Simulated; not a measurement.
Take a 16-atom supercell of Ru in the hcp (Mg type) structure (space group P6_3/mmc, No. 194) at its relaxed geometry as the base.

```xyz
16
Lattice="5.4443 0.0000 -4.2908 -2.7222 4.7149 0.0000 5.4443 0.0000 4.2908" Properties=species:S:1:pos:R:3 pbc="T T T"
Ru     5.4443     1.5716    -1.0727
Ru     4.0832     3.9291    -1.0727
Ru     8.1665     1.5716    -1.0727
Ru     6.8054     3.9291    -1.0727
Ru     5.4443     1.5716     3.2181
Ru     4.0832     3.9291     3.2181
Ru     2.7222     1.5716    -1.0727
Ru     1.3611     3.9291    -1.0727
Ru     1.3611     0.7858     1.0727
Ru     0.0000     3.1433     1.0727
Ru     4.0832     0.7858     1.0727
Ru     2.7222     3.1433     1.0727
Ru     6.8054     0.7858     1.0727
Ru     5.4443     3.1433     1.0727
Ru     4.0832     0.7858    -3.2181
Ru     2.7222     3.1433    -3.2181
```

Method: PBE, no spin-orbit coupling.

Before the change:

The pressure is 0.0 GPa.

Perturbation: one H atom is added in an open site, starting 1.61 Å from the nearest host atom, atoms relaxed at fixed cell, starting from a slightly rattled geometry.

Question: How does this affect the pressure, final site of the added atom and largest displacement of a host atom from its site in the perfect cell?

Answer: The pressure goes from zero to 4.9 GPa; the final site of the added atom comes out as 4 Ru at 1.74 Å (tetrahedral); the largest displacement of a host atom from its site in the perfect cell comes out as 0.09 Å.

In so small a cell the defect repeats every few ångströms: this is an ordered compound, not a dilute defect. The final runs are not spin-polarised. The defect cell is not spin-polarised.
